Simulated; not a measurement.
System: GeS₂ (I-42d, No. 122, 6 atoms in the cell; start COD 1528803). Method: PBEsol (plane waves, PAW).

Numerical settings: plane-wave cutoff 520 eV, 10×10×10 k mesh, Fermi–Dirac smearing 0.01 eV, scalar-relativistic PAW data made under PBE.

Cell (relaxed at this level):

```xyz
6
Lattice="-2.7966 2.7966 4.5014 2.7966 -2.7966 4.5014 2.7966 2.7966 -4.5014" Properties=species:S:1:pos:R:3 pbc="T T T"
S      1.3262     1.3983     1.1253
S     -1.3983     1.4704     3.3760
S      1.4704     1.3983     5.6267
S      4.1949     1.3262    -1.1253
Ge     0.0000     0.0000     0.0000
Ge     0.0000     2.7966     2.2507
```

**Question.** Give the computed band gap and bulk modulus B0.

**Answer.** 
- band gap = 2.37 eV (on the SCF k mesh)
- bulk modulus B0 = 19.0 GPa

Note: the relaxation could not lower the start's symmetry, so the cell can be a saddle point above a distorted one; the bulk modulus is −V dP/dV from two relaxed cells at ±2 % in volume.

Spin–orbit coupling is not included.

Cost on a shared machine: about 7 core-minutes (a rough figure).
